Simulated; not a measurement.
Start from BeBr2 in the CdCl2 type structure (space group R-3m, No. 166; a = 3.465 Å, c = 18.389 Å (hexagonal axes); a hypothetical phase, not in the database extracts checked; layered, stacked along the Cartesian z axis).

Level of theory: PBE-D3(BJ), no spin-orbit coupling.

For the base:

| Property | Result |
|---|---|
| Shortest interatomic distance | 2.422 Å |

Now apply this change: the layers are restacked (two layers a cell, second turned by 180° and shifted by a/√3 one way, start P6_3mc; a/√3 is a third of the long diagonal of a hexagonal layer's cell, and shifts in brackets are in units of the in-plane vectors) and relaxed.

Starting cell:

```xyz
6
Lattice="-1.7327 -3.0012 0.0000 -1.7327 3.0012 0.0000 0.0000 0.0000 -12.2592" Properties=species:S:1:pos:R:3 pbc="T T T"
Br    -1.7327     1.0004     0.0000
Be     0.0000     0.0000   -10.8936
Br    -1.7327    -1.0004    -9.5281
Br    -3.4655     0.0000    -6.1296
Be    -1.7327     1.0004    -4.7640
Br    -1.7327    -1.0004    -3.3985
```

Task: Estimate the effect on the shortest interatomic distance.

Result: The shortest interatomic distance is still 2.422 Å.

Task: How does this affect the gap character?

Result: The gap character (in this cell's own zone, which can be folded) amounts to indirect, Γ–M (23 % along) → M.

Stability against distortions was not tested. k-point labels follow each cell's own Brillouin zone.
